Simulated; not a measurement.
Rock-salt BN (model structure) was calculated with rVV10 (plane waves, PAW).

Settings: plane-wave cutoff 500 eV, 20×20×20 k mesh, Fermi–Dirac smearing 0.05 eV, scalar-relativistic PAW data made under PBE.

Cell (relaxed at this level):

BN is modelled in the cubic space group Fm-3m (No. 225), the rock salt structure, Pearson symbol cF8. Cell: a = b = c = 3.528 Å, α = β = γ = 90.00°. B on 4a sees 6 N at 1.764 Å (octahedral). N on 4b sees 6 B at 1.764 Å (octahedral). (Neighbours: up to the widest gap in distance over summed covalent radii, below 1.35, at either atom.)
(The calculation used a cell of 2 atoms; values per cell refer to that cell.)

Problem. Predict the band gap.

Solution. 
- band gap: 1.01 eV (on the SCF k mesh)

Note: the relaxation could raise the start's symmetry but not lower it, so the cell can be a saddle point.

The computed numbers hold no vibrational or temperature effects.

A model structure was made by putting elements into a prototype or built by hand; it is no filed structure, need not be a known phase, and can be a saddle point held by its symmetry.
